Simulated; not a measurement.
## A computed series for Mo: response to strain

The parent structure is Mo in the bcc (W type) structure (space group Im-3m, No. 229; a = 3.1611 Å; relaxed with 0.1 eV smearing). Axes: x, y, z lie along the cube axes.

Strains are applied to the cell and any free atomic positions relax; under biaxial strain the out-of-plane vector relaxes too.

Level of theory: PBE, PAW, cutoff 420 eV, no SOC.

```tsv
biaxial strain, plane normal [001], relaxed out of plane (%)	out-of-plane strain (%)
-3	2.35
-2.5	1.91
-2	1.49
-1.5	?
-1	0.72
-0.5	0.35
0	0.00
```

### Question
Fit ε⊥ = −νε + γε² (strains in %) to the rows shown and predict the withheld row.

### Answer
Least squares on the printed values gives ν = 0.68 (the biaxial Poisson response) and γ = 0.034 (largest residual 0.01 %); this predicts 1.10 %, and the run gives 1.10 %, in agreement.

No phonon test of stability was made. All final runs are without spin polarisation.
